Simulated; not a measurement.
Base system: SrCl₂ in the fluorite structure (space group Fm-3m, No. 225; a = 6.9078 Å). Axes: x, y, z lie along the cube axes.

Level of theory: PBEsol (PAW, no spin-orbit coupling).

Before the change:

```
Item                   Result
-------------  --------------
Band gap              5.25 eV
Electron mass  0.37 mₑ (at Γ)
```

Modification: uniaxial strain ε_zz = −3.00 %, all other strain components held at zero, atoms relaxed at fixed cell.

**Question.** Predict the new stress, energy relative to the base, band gap and electron mass.

**Answer.** The stress (xx, yy, zz, yz, xz, xy; compression positive) amounts to (0.69, 0.69, 2.40, 0.00, 0.00, 0.00) GPa; the energy increases by 6.0 meV/atom; the band gap falls by 0.09 eV, from 5.25 eV to 5.16 eV; the electron mass becomes 0.97 mₑ along k, 0.60 mₑ across (at X) (base: 0.37 mₑ (at Γ)).

Masses are band curvatures over ±0.01 Å⁻¹ around the edge. Along k means along the line from Γ to the band edge. No phonon test of stability was made.
